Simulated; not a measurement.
Band offsets of MgSe less BeTe at a (110) junction, both in the zinc blende type (MgSe held in this type, which need not be the stable form) on the lattice of BeTe, plain interfaces, from a 7/7 superlattice relaxed at PBE. Every level ran on that geometry; hybrids on coarser meshes.

Values marked by level come from PBE (plane waves to 420 eV, PAW); HSE06 (plane waves to 420 eV, PAW). Geometries and values that name no level are of the first. Spin–orbit coupling is left out; with elements this heavy it can move edges by tenths of an eV. Its k-point mesh 6×4×1, Fermi–Dirac width 0.01 eV. HSE06 ran on meshes of its own (5×4×5, 4×3×1); its edges and gaps are taken over the mesh and over extra points off it, mostly where PBE has its edges.

```csv
level,valence offset (eV),conduction offset (eV),alignment
PBE,-1.15,–,–
"HSE06 edges, PBE line-up",[?],[?],[?]
HSE06,[?],[?],–
```

### Question
Complete the blanks.

### Answer

- HSE06 edges, PBE line-up, valence offset (eV): -1.34
- HSE06 edges, PBE line-up, conduction offset (eV): -0.77
- HSE06 edges, PBE line-up, alignment: type II
- HSE06, valence offset (eV): -1.36
- HSE06, conduction offset (eV): -0.79

Against the last row, PBE's valence offset differs by +0.21 eV (PBE less that row).
